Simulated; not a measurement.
## NiTe (P6₃/mmc, No. 194; start mp-203): properties by level of theory

```csv
level (code),equilibrium lattice constant a (Å),c axis length (Å)
LDA,3.937,5.132
PBE,4.030,5.291
PBEsol,3.971,5.181
PBE-D3(BJ),3.976,5.231
PBE-D4,3.979,5.254
```

Caveats: the relaxation could not lower the start's symmetry, so the cell can be a saddle point above a distorted one (LDA, PBE, PBEsol, PBE-D3(BJ), PBE-D4). The program's density-functional and Hartree–Fock values are scalar-relativistic unless marked +SOC, with PAW data made under PBE.

The crystal itself was run without spin with LDA, PBE, PBEsol, PBE-D3(BJ), PBE-D4.

A start named mp-… is a Materials Project structure, which can be a computed phase never made.

The program is a first-principles code.
